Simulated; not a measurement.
## BeSe: uniaxial strain ε_zz = −1.50 %

The parent structure is BeSe in the zinc blende structure (space group F-43m, No. 216; a = 5.178 Å). Axes: x, y, z lie along the cube axes.

It is then changed as follows: the cell is compressed by 1.50 % along z with no lateral relaxation, atoms relaxed at fixed cell.

The values are results of PBE (plane waves to 420 eV, PAW, no SOC), not measurements. Settings: 11×11×11 k-points, 0.05 eV Fermi–Dirac smearing.

- Energy relative to the base (free energy F): +1.6 meV/atom
- Pressure (mean of the normal stresses, compression positive): 1.18 GPa (base 0.01 GPa)
- Band gap: 2.52 eV (base 2.67 eV)
- Gap character: indirect, Γ → M
- Electron mass: 0.87 mₑ along k, 0.27 mₑ across (at X) (base 0.90 mₑ along k, 0.27 mₑ across (at X))
- Hole mass: 0.24 mₑ along z, 0.47 mₑ across (at Γ)
- Valence-band top at Γ (three highest levels, from the VBM): 0.00, -0.08, -0.08 eV (base 0.00, 0.00, 0.00 eV)
- Stress (xx, yy, zz, yz, xz, xy; compression positive): (0.79, 0.79, 1.95, 0.00, 0.00, 0.00) GPa

Final structure:

```xyz
2
Lattice="0.0000 2.5888 2.5499 2.5888 0.0000 2.5499 2.5888 2.5888 0.0000" Properties=species:S:1:pos:R:3 pbc="T T T"
Be     0.0000     0.0000     0.0000
Se     1.2944     1.2944     1.2750
```

Effective masses come from finite differences of ±0.01 Å⁻¹. Along k means along the line from Γ to the band edge. Stability against distortions was not tested. k-point labels follow each cell's own Brillouin zone.

The program is an electronic-structure code.
